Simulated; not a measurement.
## Worked example: self-consistent single point of NaMnCl₃ (R-3, 10 atoms in the cell) in the unnamed code

Method of the run: PBEsol, default PAW files made with PBE (plane waves; the unnamed code).

Input:

Unnamed-code input:
```yaml
crystal:
  lattice:
    - [3.29550000, 1.90265800, 6.20900000]
    - [-3.29550000, 1.90265800, 6.20900000]
    - [0.00000000, -3.80531600, 6.20900000]
  atoms:
    - { symbol: Na, position: [0.14490000, 0.14490000, 0.14490000] }
    - { symbol: Na, position: [0.85510000, 0.85510000, 0.85510000] }
    - { symbol: Mn, position: [0.34070000, 0.34070000, 0.34070000], spin: 4.0 }
    - { symbol: Mn, position: [0.65930000, 0.65930000, 0.65930000], spin: 4.0 }
    - { symbol: Cl, position: [0.44900000, 0.71690000, 0.06720000] }
    - { symbol: Cl, position: [0.06720000, 0.44900000, 0.71690000] }
    - { symbol: Cl, position: [0.71690000, 0.06720000, 0.44900000] }
    - { symbol: Cl, position: [0.55100000, 0.28310000, 0.93280000] }
    - { symbol: Cl, position: [0.93280000, 0.55100000, 0.28310000] }
    - { symbol: Cl, position: [0.28310000, 0.93280000, 0.55100000] }
kpoints:
  mp_grid:
    grid: [3, 3, 3]
hamiltonian:
  xc: pbesol
  pseudopotentials:
    kind: paw
magnetization:
  spin_polarized: true
scf:
  occupations:
    method: cold
    width: 0.272 eV
output:
  forces: true
  eigenvalues: true
  stress: true
```

The program printed (abridged):

```
WARN basis.ecutwfc = 420 eV, the default
WARN dft: RAYON_NUM_THREADS=1 ignored (pool sized by the plan → 1); use --threads N
Pseudopotentials: kind: paw
Pseudopotential: Na, paw, valence charge 9
Pseudopotential: Mn, paw, valence charge 15
Pseudopotential: Cl, paw, valence charge 7
Crystal: 10 atoms, lattice volume = 233.590 Å³
Basis set: ecut = 420 eV, 4497 PW (Γ), exchange–correlation on 100×100×100 points (8 copies of the dense FFT grid, shifted against one another)
Bands: 59, of which v1, the nominal top of the filled ones, is band 45 counted from 1 (44 counted from 0)
Symmetry: 6 space group operations
Space group: R-3 (ITA 148), of the structure as read, at distance tolerance 6.2e-5 Å
Magnetic group: BNS 148.17 (UNI 1247), of the structure as read, at distance tolerance 6.2e-5 Å
k-points: 6 of 27
PAW frozen core: Na, regenerated for the run's functional, and the local potential with it
PAW frozen core: Mn, regenerated for the run's functional, and the local potential with it
PAW frozen core: Cl, regenerated for the run's functional, and the local potential with it
Initial density: superposition of atomic densities (chi_scale 0.1, normalization cell, long waves kept (reshape's long-wave potential 0.01 eV rms))
Starting moments: Σ|m| = 8 μB on 2 of 10 sites
Initial wavefunctions: pseudopotential atomic-orbital guess
Eigensolver: davidson
Functional: x = pbesol(κ = 0.804, μ = 0.12345679012345678), c = pbesol(β = 0.046)
SCF iter   1: F=—  HF=-17073.592743 eV  |F-HF|=—  |Δ(HF+E_count)|=         —  Δρ=8.54e-2 (↑8.54e-2 ↓5.42e-2)  dr2=4.91e1  dr2_m=9.20e-1  M=9.381 μB ∫|m|=9.381 μB  β_m=0.30  ethr=3.10e-3  ⟨swp⟩=7.6  Hψ=2740  notcnv=0
Mixer restart at iter 1: flushing history
all-band conjugate gradients solve this SCF's bands
preconditioner: auto → Resta (q_TF=auto, 2.327 Å⁻¹)
spin=Collinear: Resta preconditioning applied to the charge; magnetization (m = ρ↑ − ρ↓) channel mixes plain (no charge-response kernel on spin).
SCF iter   2: F=—  HF=-17068.769730 eV  |F-HF|=—  |Δ(HF+E_count)|=    4.82e0  Δρ=3.74e-2 (↑3.74e-2 ↓2.04e-2)  dr2=4.10e0  dr2_m=1.23e0  M=10.000 μB ∫|m|=10.000 μB  β_m=0.35  ethr=3.10e-3  ⟨swp⟩=3.1  Hψ=1645  notcnv=0  defer=39
   [... lines left out ...]
SCF iter  10: F=—  HF=-17067.181112 eV  |F-HF|=—  |Δ(HF+E_count)|=   4.88e-6  S|Δr|=   1.16e-8  Δρ=2.14e-5 (↑1.86e-5 ↓2.14e-5)  dr2=6.59e-6  dr2_m=2.96e-8  M=10.000 μB ∫|m|=10.003 μB  β_m=0.79  ethr=4.42e-8  ⟨swp⟩=2.1  Hψ=1060  notcnv=0  defer=70
SCF iter  11: F=—  HF=-17067.181118 eV  |F-HF|=—  |Δ(HF+E_count)|=   6.18e-6  S|Δr|=   1.00e-9  Δρ=8.30e-6 (↑8.30e-6 ↓7.87e-6)  dr2=1.37e-6  dr2_m=2.05e-9  M=10.000 μB ∫|m|=10.003 μB  β_m=0.89  ethr=7.33e-9  ⟨swp⟩=2.0  Hψ=879  notcnv=0  defer=70
SCF iter  12: F=—  HF=-17067.181121 eV  |F-HF|=—  |Δ(HF+E_count)|=   2.34e-6  S|Δr|=  3.35e-10  Δρ=4.19e-6 (↑4.19e-6 ↓3.29e-6)  dr2=1.21e-7  dr2_m=1.66e-9  M=10.000 μB ∫|m|=10.003 μB  β_m=0.81  ethr=1.52e-9  ⟨swp⟩=2.0  Hψ=1056  notcnv=0  defer=70
SCF iter  13: F=-17067.181121 eV  HF=-17067.181121 eV  |F-HF|=2.93e-9  |Δ(HF+E_count)|=   1.02e-7  S|Δr|=  2.73e-10  Δρ=4.86e-7 (↑4.86e-7 ↓4.74e-7)  dr2=2.60e-9  dr2_m=2.20e-11  M=10.000 μB ∫|m|=10.003 μB  ethr=1.11e-10  ⟨swp⟩=13.3  Hψ=3312  notcnv=0
SCF 1 converged in 13 iterations: F = -17067.181121 eV  dr2 = 2.60e-9
WARN: an SCF from antiferromagnetic starting moments (0.00, 0.00, -4.52, 4.52, 0.00, 0.00, 0.00, 0.00, 0.00, 0.00 Bohr magnetons, atom by atom) was not made, …
Stability not checked (fill_not_monotonic)
SCF converged after 13 iterations
Magnetization: 10.0000 μB (50.0000 up, 40.0000 down)
Absolute magnetization: 10.0031 μB (∫|ρ↑−ρ↓|, with the PAW one-centre terms)
Spin contamination: 0.0134 ħ² per cell (⟨S²⟩ above its minimum at these occupations)
Per-site moments (μB) at R_I (Å): [(0.0055962783772925675, 1.1214570923045755), (0.005596278377292456, 1.1214570923045752), (4.356098105795277, 1.0392687623320531), (4.356098105795278, 1.0392687623320533), (0.0721785113373723, 1.0392687623320531), [...]
Free energy (F): -17067.181121 eV
F+E_penalty+E_count: -17067.181121 eV  (lagrangian_ev)
Harris-Foulkes:  -17067.181121 eV  (|F-HF|=2.93e-9)
Internal energy: -17067.181121 eV  (E = F + TS)
E sigma→0 (E₀):  -17067.181121 eV
Fermi energy:    4.944217 eV
Step filling:    the computed levels leave a gap of 2.2005 eV = 8.1 smearing widths
--- Per-component energies (eV) ---
  E_band       = -1313.824449
  E_kinetic    = 1802.649079
  E_local      = -10190.546090  (includes V_loc(G=0)·N_el)
   [... lines left out ...]
  max |Σ_I F_I| component: 0.00e0 eV/Å
--- Stress (GPa, compression-positive) ---
       -1.398440      -0.000000       0.000000
        0.000000      -1.398440       0.000000
        0.000000       0.000000      -1.470027
  P = ⅓ Tr σ = -1.4223 GPa (-14.223 kbar)
  The stress holds the Pulay correction. Without it, at fixed plane waves, as pw.x and ABINIT print it: P = -1.4331 GPa
--- Band table (eV; the first three rows and the last of 12) ---
  k-point 0 ↑: bands = ["-76.8624", "-76.8622", "-46.7347", "-46.7341", "-45.7426", "-45.7422", "-45.7391", "-45.7391", "-45.7372", "-45.7372", "-18.8312", "-18.8312", "-18.8232", "-18.8204", "-18.8204", "-18.8187", "-11.3625", "-10.7712", [...]
  k-point 1 ↑: bands = ["-76.8623", "-76.8623", "-46.7346", "-46.7343", "-45.7425", "-45.7423", "-45.7392", "-45.7388", "-45.7375", "-45.7371", "-18.8323", "-18.8302", "-18.8231", "-18.8218", "-18.8195", "-18.8184", "-11.2166", "-10.8846", [...]
  k-point 2 ↑: bands = ["-76.8623", "-76.8623", "-46.7346", "-46.7343", "-45.7425", "-45.7423", "-45.7392", "-45.7388", "-45.7375", "-45.7371", "-18.8323", "-18.8301", "-18.8231", "-18.8219", "-18.8195", "-18.8184", "-11.1935", "-10.8496", [...]
  k-point 5 ↓: bands = ["-72.0321", "-72.0320", "-46.7320", "-46.7317", "-40.9929", "-40.9925", "-40.9913", "-40.9907", "-40.9889", "-40.9883", "-18.8287", "-18.8266", "-18.8198", "-18.8191", "-18.8162", "-18.8154", "-11.0099", "-10.7923", [...]
```

The run converged in 13 iterations.

The starting cell comes from a database of published, mostly measured structures (it also holds non-ambient and calculated ones), without a prior relaxation at this level. The magnetic order is the one reached from the typed start; others were not searched systematically. The program warned that, by what it read of turns of the moments, another magnetic order lies lower. The unnamed code's pressure includes its estimate of the finite-basis (Pulay) stress.
